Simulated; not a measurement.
```xyz
21
Lattice="5.4722 0.0000 0.0000 -2.7361 4.7390 0.0000 0.0000 0.0000 31.7200" Properties=species:S:1:pos:R:3 pbc="T T T"
S     -0.9120     4.7390     9.0821
S      1.8241     3.1594     9.0821
S     -0.9120     1.5797     9.0821
W      0.9120     1.5797    10.6572
W      0.9120     4.7390    10.6572
W     -1.8241     3.1594    10.6572
S     -0.9120     4.7390    12.2603
S      1.8241     3.1594    12.2603
S     -0.9120     1.5797    12.2603
Mg     0.0000     0.0000    14.9336
Mg     0.0000     3.1594    14.9336
Mg     2.7361     1.5797    14.9336
Mg     4.5601     1.5797    17.5172
Mg     1.8241     0.0000    17.5172
Mg     1.8241     3.1594    17.5172
Mg     0.0000     0.0000    20.0841
Mg     0.0000     3.1594    20.0841
Mg     2.7361     1.5797    20.0841
Mg     4.5601     1.5797    22.6956
Mg     1.8241     0.0000    22.6956
Mg     1.8241     3.1594    22.6956
```

Level of theory: PBE+D3(BJ) (plane waves to 420 eV, PAW). Spin–orbit coupling is left out; with elements this heavy it can move edges by tenths of an eV. Its k-point mesh 9×9×1, Fermi–Dirac width 0.05 eV. A dipole correction is on.

Problem. Name the layers and their stacking, and give its binding and band alignment.

Solution. Mg-slab (√3×√3) on WS2 (√3×√3), started at antiparallel, shifted by (1/3,2/3) (WS2 trigonal-prismatic (1H); layers strained to one cell); the local minimum reached from a spacing of 2.9 Å, and another start can end elsewhere.
- step of the vacuum level across the stack (top less bottom) = -0.52 eV
- in-plane strain of Mg-slab against the same thin slab relaxed alone = +2.3 %
- interaction energy of the frozen layers = -34.4 meV/Å²
- interaction energy without the D3 term at this geometry = +1.6 meV/Å²
- work functions of the lower and upper faces = 4.35 and 3.83 eV
- estimate of the barrier from a rigid shift of the sheet's edges = withheld, since binding this strong or this close can mix the sheet's bands with the metal's
- work function of the free Mg-slab face = 3.81 eV
- electron barrier by the Schottky–Mott rule, from the layers frozen as in the stack = 0.09 eV
